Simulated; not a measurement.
An input for Pb-slab alone, frozen as in the stack:

Input:
```yaml
crystal:
  lattice:
    - [3.503610285, 0.0, 0.0]
    - [-1.751805143, 3.034215512, 0.0]
    - [0.0, 0.0, 33.111]
  atoms:
    - { symbol: Pb, position: [0.666666667, 0.333333333, 0.480363157] }
    - { symbol: Pb, position: [0.0, 0.0, 0.566670854] }
    - { symbol: Pb, position: [0.333333333, 0.666666667, 0.6571528] }
    - { symbol: Pb, position: [0.666666667, 0.333333333, 0.74256704] }
  symmetry: { detect: true }
basis:
  ecutwfc: 420
  ecutrho_ratio: 4
  xc_grid: 2
kpoints:
  mp_grid: { grid: [15, 15, 1] }
hamiltonian:
  xc: pbe
  dispersion: none
  pseudopotentials: { kind: paw }
scf:
  n_extra_bands: 16
  occupations: { method: fermi_dirac, width: 0.05 }
output:
  forces: true
  eigenvalues: true
efield:
  axis: 3
  dipole_correction: true
```

Computed with PBE (plane waves to 420 eV, PAW). No spin–orbit coupling. Its k-point mesh 15×15×1, Fermi–Dirac width 0.05 eV. A dipole correction is on.

**Question.** What does the end of the output print (band table and long remarks left out, numbers rounded to eight decimals)?

**Answer.** 
```
SCF converged after 7 iterations
Free energy (F): -47625.341959 eV
Harris-Foulkes:  -47625.341959 eV  (|F-HF|=2.04e-10)
Internal energy: -47625.328134 eV  (E = F + TS)
E sigma→0 (E₀):  -47625.335047 eV
Entropy (-TS):   -0.013824 eV (-3.456 meV/atom)
Fermi energy:    1.313600 eV
Dipole field:    D = -0.000096 V/Å  (p = -0.000187 e·Å, saw-weighted, corrected)
Work function:   Φ+ = 3.7667 eV   Φ− = 3.7635 eV
Levels:          The Fermi level and band energies are counted from a zero that moves with the ramp; work functions are not
--- Per-component energies (eV) ---
  E_band       = -684.079961
  E_kinetic    = 1153.510326
  E_local      = -67761.607503  (includes V_loc(G=0)·N_el)
  E_nonlocal   = 1398.068476
  E_hartree    = 33196.384833
  E_xc         = -881.737046
  E_vxc        = -528.058114  (∫ρ·V_xc dr)
  E_paw        = -41622.110185  (= ΣΔE_a)
  E_vpaw       = -1338.775469  (= ΣTr[D̂ρ^β])
  E_aug_tail   = 0.000190  (compensation charges beyond the density's cutoff)
  E_efield     = 0.000000  (sawtooth field / dipole correction)
  E_vefield    = 0.000040  (∫n·V_field dr)
  E_ewald      = 26892.162774
  E_smearing   = -0.013824  (= −TS)
  E_closure    = 0.000000  (closes the sum)
  Σ components = -47625.341959   (vs F -47625.341959, Δ=0.00e0)
--- Forces (eV/Å), atoms counted from 1 ---
  atom   1  Pb    0.00000000    0.00000000     0.06437157
  atom   2  Pb     0.00000000     0.00000000    -0.06486505
  atom   3  Pb    0.00000000    0.00000000     0.02419631
  atom   4  Pb     0.00000000     0.00000000    -0.02370116
  max |Σ_I F_I| component: 1.67e-6 eV/Å
```

Cost: roughly 16 core-seconds.
